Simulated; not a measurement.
Consider the energy of one form of LiH over another. The value is E(A) − E(B), in meV per atom.

A: LiH (wurtzite, P6₃mc), 4 atoms in the cell; this is a structure built by hand that this text hasn't matched to a measured one, k-point mesh 12×12×8 on the run's own vectors.
```xyz
4
Lattice="3.1358 0.0000 0.0000 -1.5679 2.7157 0.0000 0.0000 0.0000 4.5333" Properties=species:S:1:pos:R:3 pbc="T T T"
Li     0.0000     1.8105     0.0931
H      1.5679     0.9052     0.4736
Li     1.5679     0.9052     2.3597
H      0.0000     1.8105     2.7402
```

B: LiH (zinc blende, F-43m), 2 atoms in the cell; this is a structure built by hand that this text hasn't matched to a measured one, k-point mesh 14×14×14 on the run's own vectors.
```
CELL_PARAMETERS angstrom
      0.00000     2.14363     2.14363
      2.14363     0.00000     2.14363
      2.14363     2.14363     0.00000
ATOMIC_POSITIONS crystal
  Li 0.00000 0.00000 0.00000
  H  0.25000 0.25000 0.25000
```

All numbers come from an electronic-structure code, plane waves with PAW, the program's default PAW set, cutoff 420 eV. The structures are at rest with PBE; other levels are single points on them. HSE06 runs on coarser k-point meshes, mended by the PBE difference between the two meshes. Neutral cells; Fermi-Dirac smearing of at most 0.05 eV in the solids, energies taken to zero width. The lattices are those relaxed with PBE, so at other levels the solids can be strained, which adds to the spread. A dispersion term (D3(BJ), or D4 for r2SCAN) was computed beside these levels and is taken off wherever the name lacks it. Nuclei at rest; no vibrational terms.

**Question.** Estimate the value that HSE06 returns for this input.

**Answer.** -20 meV/atom for A less B, so LiH (wurtzite, P6₃mc) (A) lies lower.

**Question.** List the value at the remaining levels and say how far they part.

**Answer.** 
```csv
Functional,value (meV/atom),less HSE06
PBE,-20,0
```

The levels span only 0 meV/atom, too little to tell them apart.
